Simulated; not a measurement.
**Fluorite AuAl2**

Computed with PBE (plane waves, PAW).

Settings: plane-wave cutoff 520 eV, 18×18×18 k mesh, Fermi–Dirac smearing of a width set by the program, scalar-relativistic PAW data made under PBE.

Cell: relaxed at this level.

```
Item                                              Value
---------------------------------------------  --------
elastic constant C11                            139 GPa
elastic constant C12                           87.6 GPa
elastic constant C44                           48.9 GPa
Voigt–Reuss–Hill bulk modulus                   105 GPa
Voigt–Reuss–Hill shear modulus (Hill average)  37.8 GPa
Young modulus                                   101 GPa
Poisson ratio                                     0.339
```

Elastic constants are with the ions relaxed.

Spin–orbit coupling is not included; it can shift volumes and moduli of such heavy elements.

Computed values are for the static lattice.

The result took around 17 core-minutes (rough).
